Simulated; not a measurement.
**A computed series for Mg2Ge: response to strain**

Take Mg$_{2}$Ge in the anti-fluorite structure (space group Fm-3m, No. 225; a = 6.421 Å) as the base. Axes: x, y, z lie along the cube axes.

Strains are applied to the cell and any free atomic positions relax.

The values are results of PBE, scalar-relativistic without spin-orbit coupling, not measurements.

Notes on the quantities. energy relative to the base: free energy F.

```csv
change,volume per atom,energy relative to the base,band gap
base,22.06 Å³,0 meV/atom,0.17 eV
tensor shear ε_xy = +0.57 %,22.06 Å³,+0.4 meV/atom,0.12 eV
tensor shear ε_xy = +0.86 %,22.06 Å³,+0.8 meV/atom,0.09 eV
tensor shear ε_xy = +1.71 %,22.06 Å³,+3.3 meV/atom,zero
tensor shear ε_xy = +1.43 %,22.06 Å³,+2.3 meV/atom,zero
tensor shear ε_xy = +1.14 %,22.06 Å³,+1.5 meV/atom,zero
tensor shear ε_xy = +2.00 %,22.05 Å³,+4.5 meV/atom,zero
```

The mesh was chosen for an insulator and is coarse for the gapless case. Whether these cells are dynamically stable was not tested. All final runs are without spin polarisation. Gaps under 0.05 eV, about the width of the smearing, are given as zero. A zero or small gap of Mg2Ge can be the functional's error rather than a property of the material.
